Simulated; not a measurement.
The parent structure is Pd in the fcc (Cu type) structure (space group Fm-3m, No. 225; a = 3.943 Å). Axes: x, y, z lie along the cube axes.

Level of theory: Kohn–Sham DFT with the PBE functional, run with PAW and 420 eV plane waves, spin-orbit coupling left out.

Strains are applied to the cell and any free atomic positions relax; under biaxial strain the out-of-plane vector relaxes too.

One change was made to it. Results:

| quantity | base | after |
|---|---|---|
| energy relative to the base (free energy F) | 0 meV/atom | +8.7 meV/atom |
| shortest interatomic distance | 2.788 Å | 2.720 Å |
| pressure (mean of the normal stresses, compression positive) | 0.0 GPa | 0.0 GPa |

**Question.** What was done to the base?
A) uniaxial strain ε_xx = −2.45 %
B) biaxial strain +4.55 %, plane normal [001], relaxed out of plane
C) uniaxial strain ε_xx = −0.25 %
D) uniaxial strain ε_xx = −3.45 %
E) strain tensor (xx, yy, zz, yz, xz, xy) = (+1.15, +0.94, −1.79, +2.03, −1.06, +0.58) %

**Answer.** E, strain tensor (xx, yy, zz, yz, xz, xy) = (+1.15, +0.94, −1.79, +2.03, −1.06, +0.58) %. For comparison, the energy relative to the base in the other runs: uniaxial strain ε_xx = −0.25 % gives +0.1 meV/atom; uniaxial strain ε_xx = −2.45 % gives +6.0 meV/atom; biaxial strain +4.55 %, plane normal [001], relaxed out of plane gives +14 meV/atom; uniaxial strain ε_xx = −3.45 % gives +12 meV/atom.

Without a gap, meshes like the base's 20×20×20 leave anisotropic stresses uncertain by several tenths of a GPa, and small strain energies with them. No phonon test of stability was made. The final runs are not spin-polarised.
